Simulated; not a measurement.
Results of r²SCAN+rVV10 (PAW) for rock-salt LuN.

Settings: plane-wave cutoff 560 eV, 20×20×20 k mesh, Fermi–Dirac smearing 0.05 eV, scalar-relativistic PAW data made under PBE.

Pressure at four volumes; x = ln(V/13.158 Å³). One pressure is withheld.

| V (Å³/atom) | x | P (GPa) |
|---|---|---|
| 12.369 | -0.0618 | 13.29 |
| 13.158 | 0.0000 | 0.02 |
| 13.685 | 0.0393 | -6.87 |
| 13.948 | 0.0583 | ? |

Q: Pass a parabola P(x) through the three rows shown, estimate the bulk modulus and its pressure derivative near zero pressure, and predict the withheld pressure.

A: Slopes between the rows: (0.02 − (13.29))/(0.0000 − (-0.0618)) = -214.72 and (-6.87 − (0.02))/(0.0393 − (0.0000)) = -175.32 GPa. Their difference over the span 0.1011 is c = 39.40/0.1011 = 389.7 GPa, so P(x) = 13.29 + (-214.72)(x − (-0.0618)) + 389.7 (x − (-0.0618))(x − (0.0000)). At the middle row B = −dP/dx = −[-214.72 + 389.7 × 0.0618] = 190.6 GPa, and B′ = dB/dP = 2c/B = 4.1. At x = 0.0583 the parabola gives -9.77 GPa; the run gives -9.83 GPa. The Birch–Murnaghan fit to the energies at all volumes has B0 = 190 GPa and B′ = 4.0.

Spin–orbit coupling is not included.
